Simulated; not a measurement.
An input for Mo 2H with hex-perfect stacking, 2 layers (in a parent form that need not be the stable one):

Input:
```yaml
crystal:
  lattice:
    - [2.759124113, 0.0, 0.0]
    - [-1.379562056, 2.389471572, 0.0]
    - [0.0, 0.0, 4.889841595]
  atoms:
    - { symbol: Mo, position: [0.0, 0.0, 0.0] }
    - { symbol: Mo, position: [0.3333333, 0.6666667, 0.5] }
basis:
  ecutwfc: 420
  ecutrho_ratio: 4
  xc_grid: 2
kpoints:
  mp_grid: { grid: [27, 27, 24] }
hamiltonian:
  xc: pbe
  dispersion: none
  pseudopotentials: { kind: paw }
scf:
  n_extra_bands: 13
  occupations: { method: fermi_dirac, width: 0.1 }
output:
  forces: true
  stress: true
relax:
  f_tol: 0.01
  max_steps: 60
  cell: { fix: [a, b, gamma], stress_tol: 0.03 }
```

Calculation: PBE (plane waves to 420 eV, PAW). Scalar-relativistic, without spin–orbit coupling; the runs are not spin-polarised. Its k-point mesh 27×27×24, Fermi–Dirac width 0.1 eV.

**Question.** Write the closing report of this run, without the band table and long remarks, to eight decimals at most.

**Answer.** 
```
SCF converged after 8 iterations
Free energy (F): -9911.210508 eV
Harris-Foulkes:  -9911.210508 eV  (|F-HF|=0.00e0)
Internal energy: -9911.123163 eV  (E = F + TS)
E sigma→0 (E₀):  -9911.166835 eV
Entropy (-TS):   -0.087345 eV (-43.673 meV/atom)
Fermi energy:    20.066868 eV
--- Per-component energies (eV) ---
  E_band       = -126.366709
  E_kinetic    = 881.549660
  E_local      = -1623.623011  (includes V_loc(G=0)·N_el)
  E_nonlocal   = 286.391613
  E_hartree    = 537.396884
  E_xc         = -366.447112
  E_vxc        = -457.311760  (∫ρ·V_xc dr)
  E_paw        = -6402.712290  (= ΣΔE_a)
  E_vpaw       = -288.167063  (= ΣTr[D̂ρ^β])
  E_aug_tail   = 0.000085  (compensation charges beyond the density's cutoff)
  E_ewald      = -3223.678992
  E_smearing   = -0.087345  (= −TS)
  E_closure    = 0.000000  (closes the sum)
  Σ components = -9911.210508   (vs F -9911.210508, Δ=0.00e0)
--- Forces (eV/Å), atoms counted from 1 ---
  atom   1  Mo     0.00000000    0.00000000     0.00000000
  atom   2  Mo    0.00000000     0.00000000     0.00000000
  max |Σ_I F_I| component: 4.63e-18 eV/Å
--- Stress (GPa, compression-positive) ---
        0.000931       0.000000       0.000000
        0.000000       0.000931       0.000000
        0.000000       0.000000       0.012209
  P = ⅓ Tr σ = 0.0047 GPa (0.047 kbar)
--- Relaxed structure (1 steps of the walk, 1 accepted, 1 SCFs on fresh bases) ---
  F+E_penalty+E_count = -9911.21050777 eV   max|allowed force component| = 1.503e-17 eV/Å   (the final SCF, on the basis selected at the relaxed cell)
  cell:  # Å, volume = 32.2380 Å³
    - [2.75912411, 0.0, 0.0]
    - [-1.37956206, 2.38947157, 0.0]
    - [0.0, 0.0, 4.88984160]
  atoms:
    - { symbol: Mo, position: [0.0, 0.0, 0.0] }
    - { symbol: Mo, position: [0.33333333, 0.66666667, 0.5] }
```

Cost: very roughly 70 core-seconds.
